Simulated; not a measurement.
Worked example: zone-centre phonon calculation of WO2F (C2/c, 8 atoms in the cell).

Method: LDA (PW92), PAW files made with PBE (plane waves).

```
CELL_PARAMETERS angstrom
      4.83957    -2.67728     0.00000
      4.83957     2.67728     0.00000
     -2.96845     0.00000     4.46549
ATOMIC_POSITIONS crystal
  W  0.50000 0.00000 0.00000
  W  0.00000 0.50000 0.50000
  O  0.24749 0.23951 0.73953
  O  0.75251 0.76049 0.26047
  O  0.76049 0.75251 0.76047
  O  0.23951 0.24749 0.23953
  F  0.26793 0.73207 0.75000
  F  0.73207 0.26793 0.25000
```

Reference input (self-consistent single point, DFT, PBEsol, plane waves, PAW files made with PBE): kpoints.mp_grid.grid = 4 4 4; hamiltonian.xc = pbesol; hamiltonian.pseudopotentials = {kind: paw} (the program's default PAW files); scf.occupations.method = gaussian; scf.occupations.width = 0.136 eV. This run's input differs from it in these lines:

Input:
```diff
@@ -17,3 +17,3 @@
 hamiltonian:
-  xc: pbesol
+  xc: lda
   pseudopotentials: { paw: { folder: ./paw }, kind: paw }
@@ -21,6 +21,4 @@
   occupations: { method: gaussian, width: 0.136 }
-output:
-  forces: true
-  eigenvalues: true
-  stress: true
+phonons:
+  method: dfpt
```

Output, abridged:

```
SCF iter   1: F=—  HF=-24079.138922 eV  |F-HF|=—  |Δ(HF+E_count)|=         —  Δρ=1.57e-1  dr2=3.10e1  ethr=3.10e-3  ⟨swp⟩=4.9  Hψ=5476  notcnv=0
all-band conjugate gradients solve this SCF's bands
preconditioner: auto → LDOS
SCF iter   2: F=—  HF=-24074.647912 eV  |F-HF|=—  |Δ(HF+E_count)|=    4.49e0  Δρ=1.29e-1  dr2=1.01e1  ethr=3.10e-3  ⟨swp⟩=4.0  Hψ=4154  notcnv=0  defer=56
   [... lines left out ...]
SCF iter   8: F=—  HF=-24072.002818 eV  |F-HF|=—  |Δ(HF+E_count)|=   6.64e-7  Δρ=3.97e-6  dr2=1.71e-8  ethr=9.76e-10  ⟨swp⟩=2.0  Hψ=2296  notcnv=0  defer=61
SCF iter   9: F=—  HF=-24072.002818 eV  |F-HF|=—  |Δ(HF+E_count)|=   2.01e-9  Δρ=6.70e-7  dr2=3.44e-10  ethr=2.60e-11  ⟨swp⟩=2.0  Hψ=2120  notcnv=0  defer=61
SCF iter  10: F=—  HF=-24072.002818 eV  |F-HF|=—  |Δ(HF+E_count)|=  3.64e-11  Δρ=1.19e-7  dr2=1.12e-11  ethr=1.00e-12  ⟨swp⟩=2.2  Hψ=2302  notcnv=0  defer=61
SCF iter  11: F=-24072.002818 eV  HF=-24072.002818 eV  |F-HF|=1.46e-11  |Δ(HF+E_count)|=  7.28e-12  Δρ=2.68e-8  dr2=3.09e-13  ethr=1.00e-12  ⟨swp⟩=11.6  Hψ=7237  notcnv=0
SCF 1 converged in 11 iterations: F = -24072.002818 eV  dr2 = 3.09e-13
DFPT response loops at Γ: preconditioner auto → none (partly filled bands, converged f_vac=0.224); β = 0.50; Broyden in place of MSR1
Free energy (F): -24072.002818 eV
Internal energy: -24071.986110 eV  (E = F + TS)
E sigma→0 (E₀):  -24071.994464 eV
Entropy (-TS):   -0.016708 eV (-2.088 meV/atom)
Fermi energy:    7.392950 eV
--- Phonons (Γ-DFPT): 9 representative perturbations + reference, on 36 of 64 k-points (Σ response iterations 34) ---
  k mesh reduced under 1 symmetry operation, with k and −k counted as one. Each operation leaves every solved perturbation unchanged …
  ASR residual: 1.350e-5 → 0.000e0 eV/Å²; symmetrization residual: 4.387e-6 eV/Å²
  ASR residual per site (eV/Å²): 1.35e-5 1.35e-5 9.70e-6 9.70e-6 9.70e-6 9.70e-6 6.58e-6 6.58e-6
  Γ frequencies (cm⁻¹): 0.00 0.00 0.00 118.19 124.01 125.97 211.75 257.64 259.15 292.21 292.49 312.49 312.90 344.79 353.90 353.94 415.09 461.82 519.38 593.55 635.02 635.55 686.36 919.95
  non-analytic LO–TO correction: not included (Born effective charges unavailable; polar crystals: no LO–TO splitting at Γ)
```

The run converged in 11 iterations. 

Summary of the result:
Free energy E − TS (on the zero of these files): -24072.0028 eV
Fermi level (on the code's own zero): 7.39 eV
Zone-centre frequencies (cm⁻¹; negative means imaginary): 0, 0, 0, 118, 124, 126, 212, 258, 259, 292, 292, 312, 313, 345, 354, 354, 415, 462, 519, 594, 635, 636, 686, 920

The starting cell comes from a database of computed structures (which also holds hypothetical and non-ambient phases and stackings), without a prior relaxation at this level. Spin-orbit coupling is off. Spin polarisation is off.

Cost on one core of a shared machine: roughly 2 min.
